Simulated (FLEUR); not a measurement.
A self-consistent single point of DyCo5 (P6/mmm, 6 atoms in the cell) with FLEUR.

Method of the run: FLEUR with PBEsol, all-electron FLAPW (FLEUR), scalar-relativistic valence.

The change in words: lattice scaled by 0.98. Reference geometry:
```xyz
6
Lattice="4.9198 0.0000 0.0000 -2.4599 4.2606 0.0000 0.0000 0.0000 3.9484" Properties=species:S:1:pos:R:3 pbc="T T T"
Dy     0.0000     0.0000     0.0000
Co    -1.2299     2.1303     1.9742
Co     2.4599     0.0000     1.9742
Co     1.2299     2.1303     1.9742
Co     0.0000     2.8404     0.0000
Co     2.4599     1.4202     0.0000
```
Moments meant for the start (each program seeds them in its own way; μB, in the order of the atoms Dy Co Co Co Co Co): 5.0 3.0 3.0 3.0 3.0 3.0.

Reference input (self-consistent single point, DFT, PBEsol, all-electron FLAPW (FLEUR), scalar-relativistic valence): Kmax = 3.8 1/bohr; GmaxXC = 11.4 1/bohr; xcFunctional = PBEs; jspins = 2; l_soc = F; mode = gauss; fermiSmearingEnergy = 0.00183747 Htr; mesh (inpgen div1-3) = 5 5 6; inpgen gamma flag = true; Gmax = 11.4 1/bohr; numbands = 0; maxIterBroyd = 25. This run's input differs from it in these lines:

```diff
@@ -3,6 +3,6 @@
 &input film=f /
-1.0000000000 -0.0000000054 0.0000000000
--0.4999999953 0.8660254065 0.0000000000
-0.0000000000 0.0000000000 0.8025496939
-9.2970181135
+1.0000000000 -0.0000000454 0.0000000000
+-0.4999999607 0.8660254265 0.0000000000
+0.0000000000 0.0000000000 0.8025497098
+9.1110780419
 1.0 1.0 1.0
@@ -48,5 +48,5 @@
          <bravaisMatrix>
-            <row-1>    9.2970181135000001    -0.0000000502038978     0.0000000000000000</row-1>
-            <row-2>   -4.6485090130540145     8.0514538909817013     0.0000000000000000</row-2>
-            <row-3>    0.0000000000000000     0.0000000000000000     7.4613190411721799</row-3>
+            <row-1>    9.1110780419000008    -0.0000004136429431     0.0000000000000000</row-1>
+            <row-2>   -4.5555386628846337     7.8904252471112333     0.0000000000000000</row-2>
+            <row-3>    0.0000000000000000     0.0000000000000000     7.3120930384919971</row-3>
          </bravaisMatrix>
```

The program printed (abridged):

```
 Iteration:     1   Distance:     200.05271011 me/bohr^3
 Iteration:     2   Distance:     130.21920517 me/bohr^3
 Iteration:     3   Distance:      73.73738456 me/bohr^3
 Iteration:     4   Distance:     185.95598848 me/bohr^3
 Iteration:     5   Distance:     118.85481158 me/bohr^3
   [... 71 lines left out ...]
 Iteration:    77   Distance:      72.69529702 me/bohr^3
 Iteration:    78   Distance:      67.58930941 me/bohr^3
 Iteration:    79   Distance:      68.27593144 me/bohr^3
 Iteration:    80   Distance:      10.29289765 me/bohr^3
 Run finished successfully
 Stop message:
   all done

[file out, last iteration]
             iter=     80
[...]
          total density-effective poten   -3.1876096920E+04
          total charge density-energy d   -5.5286214432E+02
 Updated energy parameters for spin:           1
 Updated energy parameters for spin:           2
[...]
 fermi energy and band-weighting factors:
   [... lines left out ...]
          first approx. to ef    (T=0)  :   0.388681 htr   (energy of the highest occ. eigenvalue)
          total moment                 =    11.85505
 Direct bandgap for spin            1 :    7.4819884137696802E-003  Htr
 Direct bandgap for spin            2 :    5.0688586612451791E-004  Htr
   [... lines left out ...]
 -->  1    1.08227  2.96248  0.34471  6.94957   11.34455
 -->  2    0.17793  3.12847  4.22020  0.00839    7.53733
 -->  3    0.17837  3.12301  4.22860  0.00787    7.53999
          valence density: spin= 2
[...]
     l-like charge
     atom     s        p        d        f        total
 -->  1    1.08654  2.96235  0.42313  2.14241    6.61898
 -->  2    0.17885  3.14547  2.71818  0.00772    6.05213
 -->  3    0.17428  3.14270  2.68446  0.00787    6.01102
          total charge for spin  1=   53.427525
          interst. charge =       4.390995
          mt charge=             11.344554    7.537335    7.539986
          total charge for spin  2=   41.572475
          interst. charge =       4.775062
          mt charge=              6.618984    6.052131    6.011018
          total charge  =   95.000000
               n    l     j    energy       weight
```

The run ended unconverged after 80 iterations, so the moments, charges and Fermi energy above are those of an unfinished cycle. 

The starting cell comes from a database of computed structures (which also holds hypothetical and non-ambient phases and stackings), without a prior relaxation at this level. For this run, on top of that: lattice scaled by 0.98. The Dy and Co spins were started parallel and stayed so, whereas real DyCo5 is a ferrimagnet with Dy and Co spins antiparallel, so the total moment is not that of the ground state. The Dy 4f electrons are treated as valence states without a Hubbard U. Spin-orbit coupling is off. Values depend on the basis (sphere radii, cutoffs, local orbitals), which need not be converged.

Cost on one core of a shared machine: roughly 10 min.
